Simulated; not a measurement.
## Competing hops of N vacancy in epsilon TaN, neutral cell

Consider N vacancy in epsilon TaN, neutral cell. These are PBE, PAW (plane waves to 420 eV) values and carry that method's errors.

Cell of 72 host sites held at the relaxed PBE lattice; a 2×2×3 k-point mesh shifted by half a step along c; Fermi-Dirac width 0.10 eV, spin-restricted; finite-size errors left in. No zero-point or tunnelling terms. Spin-orbit coupling is left out. Forms of the defect that were not tried may lie lower.

Barriers: single points on a 4×4×4 k-point mesh shifted by half a step along c at the bands' geometries (they differ from the bands' own by up to 0.11 eV, and are uncertain by about as much).

| Route | Start site over the lowest site run (eV) | Hop (Å) | Forward barrier (eV) | Backward barrier (eV) | Neighbours at the start | Neighbours at the saddle | Saddle order | Forward, on the band's own sampling (eV) |
|---|---|---|---|---|---|---|---|---|
| a nearby N atom hops onto the vacant site | 0.00 | 2.75 | 3.82 | 3.82 | Ta at 2.06, 4 Ta at 2.16 Å | Ta at 1.88, Ta at 1.94, Ta at 2.29 Å | not checked | 3.71 |

Paths come from CI-NEB runs.   A further band (a nearby N atom hops onto the vacant site, 2.99 Å) gave 2.94 eV forward on its own sampling, 2.94 eV above the lowest site run, but a shoulder points to a second hump between its images, so it is not taken as a result. A further band (a nearby N atom hops onto the vacant site, 3.47 Å) gave 3.61 eV forward on its own sampling, 3.61 eV above the lowest site run, but a shoulder points to a second hump between its images, so it is not taken as a result.
